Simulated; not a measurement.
```
CELL_PARAMETERS angstrom
      3.54132     0.00000     0.00000
     -1.77066     3.06688     0.00000
      0.00000     0.00000    37.14000
ATOMIC_POSITIONS crystal
  S  0.66667 0.33333 0.22450
  Pt 0.00000 0.00000 0.25796
  S  0.33333 0.66667 0.29129
  S  0.33333 0.66667 0.38610
  Pt 0.00000 0.00000 0.41943
  S  0.66667 0.33333 0.45277
  S  0.66667 0.33333 0.54726
  Pt 0.00000 0.00000 0.58059
  S  0.33333 0.66667 0.61392
  S  0.33333 0.66667 0.70868
  Pt 0.00000 0.00000 0.74202
  S  0.66667 0.33333 0.77547
```

Methods: PBE+D3(BJ) (plane waves to 420 eV, PAW); PBE+D3(BJ) with spin-orbit coupling (plane waves to 420 eV, PAW). Geometries and values that name no level are of the first. Values not marked SOC have no spin–orbit coupling; PBE gaps are too small against experiment. Its k-point mesh 9×9×1, Fermi–Dirac width 0.01 eV. A dipole correction is on.

Question: Name the layers and their stacking, and give its gap.

Answer: 4 layers of PtS2, started at antiparallel, no shift (PtS2 octahedral (1T); facing S atop S, which symmetry holds and which is mostly a maximum against sliding).
```
Item                                                                                                          Result
---------------------------------------------------------------------  ---------------------------------------------
step of the vacuum level across the stack (top less bottom)                                                  0.00 eV
PBE gap over the mesh and listed points off it                         1.26 eV, indirect (lowest direct gap 1.32 eV)
valence and conduction edges under the vacuum level of the lower face                               5.99 and 4.74 eV
PBE+SOC gap at the same geometry                                                                             1.27 eV
```
